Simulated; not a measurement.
**Response to strain in ZnSiP2**

Base system: ZnSiP2 in the chalcopyrite structure (space group I-42d, No. 122; a = 5.419 Å, c = 10.539 Å). Axes: x, y, z lie along a, b, c of the conventional cell.

Strains are applied to the cell and any free atomic positions relax; under biaxial strain the out-of-plane vector relaxes too.

Computed with Kohn–Sham DFT with the PBE functional, run with PAW and 420 eV plane waves, without spin-orbit coupling.

Candidates:
(a) uniaxial strain ε_yy = +2.13 %
(b) biaxial strain −2.41 %, plane normal [001], relaxed out of plane
(c) isotropic strain −5.30 %
(d) tensor shear ε_xz = +0.98 %

Notes on the quantities. energy relative to the base: free energy F.

Q: Order them by energy relative to the base, highest first.

A: (c) isotropic strain −5.30 % (+155 meV/atom), (b) biaxial strain −2.41 %, plane normal [001], relaxed out of plane (+10 meV/atom), (a) uniaxial strain ε_yy = +2.13 % (+3.6 meV/atom), (d) tensor shear ε_xz = +0.98 % (+1.6 meV/atom)

Stability against distortions was not tested.
